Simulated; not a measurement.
Here is the system:

```xyz
2
Lattice="0.0653 3.2640 3.2640 3.2640 0.0653 3.2640 3.3293 3.3293 0.0000" Properties=species:S:1:pos:R:3 pbc="T T T"
Na     0.0000     0.0000     0.0000
I      3.3293     3.3293     3.2640
```

No spin polarisation.

Level of theory: PBE, without spin-orbit coupling. Γ-centred 9×9×9 mesh, Fermi–Dirac width 0.05 eV.

Problem. Predict the band gap and gap character.

Solution. 
```json
{
 "band_gap": "3.48 eV",
 "gap_character": "direct at Γ"
}
```

Spin-orbit coupling, missing from the scalar runs, can matter with I. The cells carry an imposed strain or load. No phonon test of stability was made. The cell was made from NaI in the rock salt structure (space group Fm-3m, No. 225) by this change: tensor shear ε_xy = +2.00 %.
